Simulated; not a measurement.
**Response to strain in LaAlO3**

The parent structure is LaAlO3 (space group R-3c, No. 167).

```yaml
crystal:
  lattice:
    - [2.70656, 1.56263, 4.39782]
    - [-2.70656, 1.56263, 4.39782]
    - [0.00000, -3.12526, 4.39782]
  atoms:
    - { symbol: La, position: [0.25000, 0.25000, 0.25000] }
    - { symbol: La, position: [0.75000, 0.75000, 0.75000] }
    - { symbol: Al, position: [0.00000, 0.00000, 0.00000] }
    - { symbol: Al, position: [0.50000, 0.50000, 0.50000] }
    - { symbol: O, position: [0.78890, 0.71110, 0.25000] }
    - { symbol: O, position: [0.25000, 0.78890, 0.71110] }
    - { symbol: O, position: [0.71110, 0.25000, 0.78890] }
    - { symbol: O, position: [0.21110, 0.28890, 0.75000] }
    - { symbol: O, position: [0.75000, 0.21110, 0.28890] }
    - { symbol: O, position: [0.28890, 0.75000, 0.21110] }
```

Cartesian axes are those of the cell as printed.

Strains are applied to the cell and any free atomic positions relax; under biaxial strain the out-of-plane vector relaxes too.

All numbers come from PBE, spin-orbit coupling left out.

Notes on the quantities. energy relative to the base: free energy F.

```tsv
variant	energy relative to the base	smallest direct gap	band gap	volume per atom	gap character
base	0 meV/atom	4.08 eV	4.02 eV	11.16 Å³	indirect, F → Γ
biaxial strain −1.61 %, plane normal [001], relaxed out of plane	+7.7 meV/atom	…	3.92 eV	10.88 Å³	indirect, F → Γ
biaxial strain −1.40 %, plane normal [001], relaxed out of plane	+5.8 meV/atom	3.99 eV	3.93 eV	10.92 Å³	indirect, F → Γ
biaxial strain −0.63 %, plane normal [001], relaxed out of plane	+1.2 meV/atom	4.09 eV	3.99 eV	…	indirect, F → Γ
isotropic strain −3.43 %	+74 meV/atom	–	3.85 eV	10.05 Å³	direct at Γ
isotropic strain +3.64 %	+66 meV/atom	4.14 eV	4.07 eV	12.42 Å³	indirect, F → Γ
uniaxial strain ε_yy = +0.98 %	+1.1 meV/atom	3.98 eV	3.93 eV	11.27 Å³	indirect, Y₂ → Γ
tensor shear ε_yz = −1.00 %	+1.5 meV/atom	3.89 eV	3.81 eV	11.16 Å³	indirect, L₂ → Γ
```

### Question
What belongs in the blanks?

### Answer

- biaxial strain −1.61 %, plane normal [001], relaxed out of plane, smallest direct gap: 3.97 eV
- biaxial strain −0.63 %, plane normal [001], relaxed out of plane, volume per atom: 11.05 Å³

Whether these cells are dynamically stable was not tested. Labels are those of the standard path for the cell's own space group.
